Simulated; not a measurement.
## Habitual settings against a tight run: Ta (Im-3m, 1 atom in the cell)

Self-consistent single point.

```
CELL_PARAMETERS angstrom
     -1.68621     1.68621     1.68621
      1.68621    -1.68621     1.68621
      1.68621     1.68621    -1.68621
ATOMIC_POSITIONS crystal
  Ta 0.00000 0.00000 0.00000
```

Method of the run: PBE, PAW files (plane waves).

Base settings: basis.ecutwfc = 420 eV; kpoints.mp_grid.grid = 9 9 9; hamiltonian.xc = pbe; hamiltonian.pseudopotentials = {kind: paw} (the program's default PAW files); scf.occupations.method = cold; scf.occupations.width = 0.05 eV.

Tight run (finer mesh or higher cutoff; not a proven limit): basis.ecutwfc: 420 eV → 590 eV; kpoints.mp_grid.grid: 9 9 9 → 13 13 13; scf.convergence.dr2_threshold: default (1e-07 eV) → 1e-09 eV. It gave Fermi level (on the code's own zero) 17.21 eV; pressure -8.30 GPa.

Quick runs, as changes from the base:
- A: the base itself
- B: basis.ecutwfc: 420 eV → 210 eV; kpoints.mp_grid.grid: 9 9 9 → 8 8 8; scf.occupations.method: cold → gaussian; scf.occupations.width: 0.05 eV → 0.5 eV
- C: basis.ecutwfc: 420 eV → 295 eV; kpoints.mp_grid.grid: 9 9 9 → 4 4 4; hamiltonian.xc: pbe → lda; kpoints.mp_grid.shift: default → 0.5 0.5 0.5; scf.convergence.dr2_threshold: default (1e-07 eV) → 0.0001 eV [LDA (PW92)]
- D: basis.ecutwfc: 420 eV → 250 eV; kpoints.mp_grid.grid: 9 9 9 → 1 1 1
- E: basis.ecutwfc: 420 eV → 335 eV; kpoints.mp_grid.grid: 9 9 9 → 6 6 6; hamiltonian.xc: pbe → lda; kpoints.mp_grid.shift: default → 0.5 0.5 0.5; scf.convergence.dr2_threshold: default (1e-07 eV) → 0.0001 eV [LDA (PW92)]
- F: basis.ecutwfc: 420 eV → 335 eV; kpoints.mp_grid.grid: 9 9 9 → 2 2 2; kpoints.mp_grid.shift: default → 0.5 0.5 0.5; scf.convergence.dr2_threshold: default (1e-07 eV) → 0.0001 eV

Energies are extrapolated to zero smearing width, which holds to low order in the width alone.

Dashes: energy of C, E, another energy zero.

† marks runs with another functional, U, potentials or spin treatment: their distance from the tight run is not a convergence error alone.

The count of work is k-points × plane waves × bands × iterations; it is no time. 

Pressures in the table are the program's without its Pulay estimate, at a fixed set of plane waves; the tight run's value above holds the estimate.

The starting cell comes from a database of computed structures (which also holds hypothetical and non-ambient phases and stackings), without a prior relaxation at this level. Its lattice was rescaled by a random factor within 2.5 % of one. Spin polarisation is off. In the base run, with a pressure of about -7 GPa the cell is away from its equilibrium volume at this level.

```tsv
run	energy less tight (meV/atom)	pressure less tight (GPa)	count of work / tight
A	20.6	1.07	0.21
B	1481.7	-66.63	0.064
C†	–	-18.98	0.015
D	-295.5	65.32	0.0029
E†	–	-12.74	0.038
F	2147.8	25.00	0.0068
```

Among the runs at the tight run's level, the energy misses run from 20.6 to 2147.8 meV/atom.

Keys are those of the program.
